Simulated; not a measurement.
The parent structure is Ir in the fcc (Cu type) structure (space group Fm-3m, No. 225; relaxed with 0.1 eV smearing).

```yaml
crystal:
  lattice:
    - [0.00000, 1.93579, 1.93579]
    - [1.93579, 0.00000, 1.93579]
    - [1.93579, 1.93579, 0.00000]
  atoms:
    - { symbol: Ir, position: [0.00000, 0.00000, 0.00000] }
```

Cartesian axes are those of the cell as printed.

The values are results of PBE (PAW; 420 eV plane waves; no spin-orbit coupling), not measurements.

Before the change:

- Pressure: 0.0 GPa

The change: uniaxial strain ε_zz = +2.50 %, all other strain components held at zero, atoms relaxed at fixed cell.

Task: Estimate the effect on the pressure and energy relative to the base.

Result: The pressure (mean of the normal stresses, compression positive) goes from zero to -7.9 GPa; the energy goes up by 16 meV/atom.

Stability against distortions was not tested. All final runs are without spin polarisation.
